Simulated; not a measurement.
Cell and atoms of molten alumina (Al28O42): The frame is taken from the liquid, at a set temperature of 3000 K (mean kinetic temperature of the stretch 2957 K), run with the CHGNet potential and a short-range wall. O atoms were pushed apart under 1.9 Å during the dynamics, to hinder bonds among them. The volume is set by the preparation, not predicted. It is a model cell: composition and starting density were chosen by hand, and all elements were melted together. The stretch lasted under a few ps.

```
CELL_PARAMETERS angstrom
      9.07454     0.00000     0.00000
      0.00000     9.07454     0.00000
      0.00000     0.00000     9.07454
ATOMIC_POSITIONS crystal
  Al 0.73118 0.93656 0.65219
  Al 0.86061 0.20402 0.84200
  Al 0.02175 0.48549 0.06102
  Al 0.85236 0.58475 0.37057
  Al 0.78363 0.23433 0.51108
  Al 0.61496 0.72893 0.89142
  Al 0.08211 0.17356 0.57956
  Al 0.91067 0.21694 0.19873
  Al 0.23894 0.27832 0.29754
  Al 0.36730 0.34958 0.57266
  Al 0.66311 0.47315 0.08392
  Al 0.91627 0.88560 0.02881
  Al 0.40259 0.60754 0.36260
  Al 0.01696 0.43727 0.73393
  Al 0.09057 0.55874 0.49186
  Al 0.69000 0.08996 0.05528
  Al 0.98397 0.78138 0.70874
  Al 0.85713 0.95524 0.37973
  Al 0.63387 0.43257 0.72381
  Al 0.09761 0.76156 0.22129
  Al 0.42489 0.23676 0.01097
  Al 0.38185 0.72614 0.61120
  Al 0.23637 0.86686 0.89798
  Al 0.58606 0.80797 0.26544
  Al 0.23689 0.19758 0.81975
  Al 0.30991 0.55088 0.00880
  Al 0.49256 0.07683 0.73903
  Al 0.33259 0.99633 0.13604
  O  0.92119 0.94510 0.59684
  O  0.51094 0.83831 0.69039
  O  0.64108 0.10914 0.50891
  O  0.82635 0.46089 0.18241
  O  0.55312 0.63162 0.21992
  O  0.16824 0.54520 0.88902
  O  0.40508 0.74798 0.94989
  O  0.96204 0.68886 0.11973
  O  0.73143 0.84677 0.02920
  O  0.18665 0.11764 0.34396
  O  0.27336 0.60836 0.48893
  O  0.00761 0.44147 0.38432
  O  0.53383 0.97898 0.17209
  O  0.00783 0.89250 0.86611
  O  0.88733 0.12157 0.00225
  O  0.44462 0.41867 0.10626
  O  0.75739 0.74727 0.36446
  O  0.94253 0.37119 0.89569
  O  0.00276 0.59849 0.65367
  O  0.24439 0.31450 0.95511
  O  0.38711 0.16891 0.17958
  O  0.20913 0.88211 0.12687
  O  0.03891 0.74290 0.39037
  O  0.08534 0.33349 0.17606
  O  0.33068 0.04165 0.90494
  O  0.28230 0.14843 0.63008
  O  0.24594 0.82572 0.71684
  O  0.79400 0.79723 0.75445
  O  0.44325 0.80811 0.40765
  O  0.16079 0.37942 0.63976
  O  0.63653 0.24673 0.03284
  O  0.70216 0.04467 0.79885
  O  0.87576 0.29156 0.66560
  O  0.93517 0.99650 0.21444
  O  0.40821 0.37592 0.37261
  O  0.66393 0.53557 0.88657
  O  0.04906 0.14594 0.76636
  O  0.51324 0.28925 0.79155
  O  0.45337 0.51805 0.65484
  O  0.86467 0.14870 0.37755
  O  0.23144 0.61896 0.19185
  O  0.71856 0.42304 0.52755
```

The numbers are results of PBE, scalar-relativistic without spin-orbit coupling (plane waves to 420 eV, PAW), not measurements. Sampling: the zone centre alone; Fermi-Dirac width 0.1 eV; no spin polarisation.

Problem. What static pressure (without the ions' kinetic part) does the frame have on this sampling and cutoff?

Solution. 73.3 kbar

Problem. Give the DFT forces beside those of the CHGNet potential, and the mean absolute difference of the components.

Solution. 
| atom | Fx | Fy | Fz | Fx CHGNet | Fy CHGNet | Fz CHGNet |
|---|---|---|---|---|---|---|
| Al1 | -1.69 | -0.89 | -1.88 | -1.50 | -0.65 | -2.32 |
| Al2 | 1.91 | -0.75 | -2.94 | 1.35 | -0.64 | -3.12 |
| Al3 | 0.36 | 0.55 | -0.66 | 0.16 | 0.44 | -0.74 |
| Al4 | 0.13 | -2.42 | -1.74 | 0.14 | -2.62 | -1.79 |
| Al5 | -4.16 | 4.30 | 1.67 | -3.64 | 3.45 | 1.78 |
| Al6 | -0.09 | 3.05 | -0.95 | 0.12 | 2.79 | -0.97 |
| Al7 | 1.60 | -1.06 | -1.24 | 1.00 | -0.71 | -0.91 |
| Al8 | 4.43 | 0.54 | -0.66 | 3.33 | -0.08 | -0.58 |
| Al9 | 3.13 | 3.37 | -4.13 | 2.96 | 3.08 | -3.43 |
| Al10 | -0.37 | 1.64 | 0.11 | -0.32 | 1.40 | 0.11 |
| Al11 | -4.96 | -0.57 | 0.70 | -4.23 | -0.64 | 0.32 |
| Al12 | -0.20 | -0.59 | 1.40 | 0.06 | -0.31 | 1.25 |
| Al13 | 1.35 | -1.27 | -6.00 | 1.46 | -0.88 | -5.59 |
| Al14 | -0.47 | -1.05 | 4.56 | -0.74 | -1.53 | 4.62 |
| Al15 | 3.97 | 2.80 | -0.19 | 4.05 | 2.17 | -0.07 |
| Al16 | 1.12 | -11.69 | 0.59 | 1.11 | -10.69 | 0.66 |
| Al17 | 0.43 | 2.07 | 0.35 | -0.05 | 2.13 | 0.21 |
| Al18 | 1.57 | -3.46 | 2.34 | 0.99 | -3.02 | 2.33 |
| Al19 | -1.79 | 1.44 | -2.79 | -1.50 | 0.87 | -2.60 |
| Al20 | 3.27 | -1.31 | -0.41 | 2.96 | -0.60 | -0.76 |
| Al21 | 0.49 | 5.89 | 1.09 | 0.98 | 4.66 | 1.13 |
| Al22 | -1.31 | 0.33 | -0.01 | -0.95 | 0.07 | -0.41 |
| Al23 | -0.67 | -2.66 | 0.01 | -0.38 | -1.88 | 0.20 |
| Al24 | -0.03 | 1.18 | 0.56 | -0.11 | 1.68 | 0.81 |
| Al25 | -4.48 | -1.10 | -2.20 | -4.06 | -1.17 | -2.17 |
| Al26 | 2.64 | 0.32 | 2.63 | 2.66 | 0.23 | 2.84 |
| Al27 | 0.88 | -1.07 | -1.89 | 1.06 | -0.85 | -1.19 |
| Al28 | 6.59 | 4.33 | 2.93 | 6.18 | 4.88 | 2.67 |
| O29 | 0.18 | 1.65 | -4.44 | 0.68 | 1.55 | -4.77 |
| O30 | 4.26 | 3.40 | 1.75 | 4.27 | 3.06 | 1.82 |
| O31 | -0.86 | -3.00 | 2.74 | -0.61 | -2.66 | 2.78 |
| O32 | -0.26 | -1.36 | 0.04 | -0.28 | -0.87 | 0.10 |
| O33 | 0.51 | -2.29 | -1.02 | 0.37 | -2.42 | -1.38 |
| O34 | -3.48 | 1.54 | 0.46 | -3.43 | 1.46 | 0.08 |
| O35 | 1.01 | -1.50 | 0.33 | 0.95 | -1.45 | 0.48 |
| O36 | -1.15 | -0.20 | -2.80 | -1.17 | -0.42 | -2.86 |
| O37 | -2.43 | 0.12 | -0.19 | -2.62 | 0.29 | 0.18 |
| O38 | -3.25 | -3.21 | 4.57 | -2.96 | -3.19 | 4.08 |
| O39 | -2.01 | 0.25 | 2.29 | -2.40 | -0.01 | 2.38 |
| O40 | -2.96 | 0.09 | 0.99 | -2.59 | 0.35 | 0.77 |
| O41 | 2.39 | -1.76 | -0.61 | 2.19 | -1.86 | -0.63 |
| O42 | 4.06 | -0.92 | 1.71 | 4.36 | -0.99 | 2.01 |
| O43 | -1.45 | -0.96 | 4.46 | -1.30 | -1.01 | 4.44 |
| O44 | 1.25 | 2.00 | -3.46 | 1.11 | 2.11 | -3.43 |
| O45 | -0.79 | 4.38 | 0.43 | -0.49 | 3.51 | 0.30 |
| O46 | -1.08 | 2.71 | 3.12 | -0.84 | 2.75 | 3.18 |
| O47 | -1.92 | 3.08 | -0.65 | -1.62 | 3.06 | -0.67 |
| O48 | 2.24 | -0.78 | 0.48 | 2.29 | -0.55 | 0.67 |
| O49 | -2.83 | 1.13 | 0.65 | -2.54 | 0.68 | -0.21 |
| O50 | -4.84 | -2.53 | -2.75 | -4.65 | -2.66 | -2.52 |
| O51 | -2.02 | -1.19 | 3.94 | -2.09 | -1.15 | 4.06 |
| O52 | -1.20 | -1.40 | -1.10 | -1.15 | -1.20 | -0.98 |
| O53 | 2.42 | 1.03 | 0.30 | 1.54 | 0.67 | 0.27 |
| O54 | 4.27 | 0.62 | 0.51 | 3.57 | 0.54 | 0.30 |
| O55 | -2.39 | -1.24 | -2.31 | -2.58 | -1.30 | -2.15 |
| O56 | -2.15 | -5.10 | 1.18 | -2.53 | -5.44 | 1.18 |
| O57 | 0.16 | -1.82 | 0.39 | 0.06 | -1.89 | 0.27 |
| O58 | 2.71 | -1.82 | -3.46 | 2.64 | -1.55 | -3.38 |
| O59 | -1.57 | 7.03 | -0.73 | -1.77 | 7.15 | -0.73 |
| O60 | -2.13 | 4.38 | 2.66 | -1.99 | 4.82 | 2.94 |
| O61 | 0.28 | -0.61 | -0.23 | 0.50 | -0.46 | -0.29 |
| O62 | 0.30 | -2.91 | -3.07 | 0.58 | -2.85 | -3.11 |
| O63 | -2.56 | 0.22 | 2.82 | -2.27 | 0.53 | 3.04 |
| O64 | 0.36 | 0.68 | 1.37 | 0.22 | 0.62 | 1.39 |
| O65 | 1.41 | -0.65 | 1.27 | 1.48 | -0.63 | 0.91 |
| O66 | -1.01 | -3.47 | -1.09 | -1.23 | -3.08 | -0.80 |
| O67 | 1.46 | 0.28 | 0.20 | 1.05 | 0.46 | 0.09 |
| O68 | 1.56 | 2.22 | -1.37 | 1.98 | 2.41 | -1.57 |
| O69 | 1.14 | -1.62 | -0.16 | 1.11 | -1.62 | -0.10 |
| O70 | -1.26 | 1.56 | -0.49 | -0.97 | 1.69 | -0.46 |
(forces in eV/Å)
Mean absolute difference 0.243 eV/Å against an r.m.s. DFT component of 2.43 eV/Å.
